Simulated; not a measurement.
Method: PBE (plane waves to 420 eV, PAW).

Electrostatic potential energy of an electron, averaged over planes parallel to the surface, in eV from the Fermi level, for a constructed model of the (110) surface of bcc Fe, ferromagnetic, from a spin-polarised start, a layer of Mn in place of the second plane (bottom of the slab: a bare face, its two planes held). Inside the slab this is the smoothed potential of the PAW method, so the depth of the wells depends on the PAW potentials used; the levels in the vacuum don't hang on that choice in this way:

(z (Å), V (eV)): (3.83, 4.80); (4.12, 4.80); (4.42, 4.79); (4.71, 4.79); (5.01, 4.78); (5.30, 4.76); (5.59, 4.72); (5.89, 4.64); (6.18, 4.47); (6.48, 4.11); (6.77, 3.38); (7.07, 1.88); (7.36, -1.58); (7.66, -9.14); (7.95, -16.12); (8.24, -18.16); (8.54, -14.45); (8.83, -6.83); (9.13, -1.48); (9.42, -3.29); (9.72, -10.70); (10.01, -16.95); (10.31, -17.90); (10.60, -13.09); (10.89, -5.24); (11.19, -1.03); (11.48, -3.91); (11.78, -11.63); (12.07, -17.39); (12.37, -17.61); (12.66, -12.23); (12.96, -4.48); (13.25, -1.26); (13.54, -5.41); (13.84, -13.23); (14.13, -17.99); (14.43, -17.00); (14.72, -10.75); (15.02, -3.52); (15.31, -2.15); (15.61, -7.98); (15.90, -15.46); (16.19, -18.58); (16.49, -16.07); (16.78, -8.91); (17.08, -2.64); (17.37, -3.54); (17.67, -10.58); (17.96, -16.84); (18.26, -17.98); (18.55, -13.45); (18.84, -5.43); (19.14, 0.43); (19.43, 2.67); (19.73, 3.76); (20.02, 4.29); (20.32, 4.55); (20.61, 4.67); (20.91, 4.73); (21.20, 4.76); (21.49, 4.77); (21.79, 4.78); (22.08, 4.78); (22.38, 4.79)

Set-up: 6 atoms, 10.1 Å thick at the start (thin: gaps and levels are the slab's own); mesh 16x16x1; 0.1 eV smearing; dipole correction on; 2 atoms held, the rest relaxed; start symmetry kept, larger cells not searched; spin-polarised, the Mn moment started against those of Fe but ending along them at about 0.9 μB, with about 12.4 μB a cell in all, not shown to be the lowest magnetic state; orders that need a larger cell were not tried, no spin-orbit, no U. It is one candidate, not shown to be the stable structure of the face.

The vacuum level lies 4.79 eV above the Fermi level over the top face and 4.80 eV above it under the bottom face.
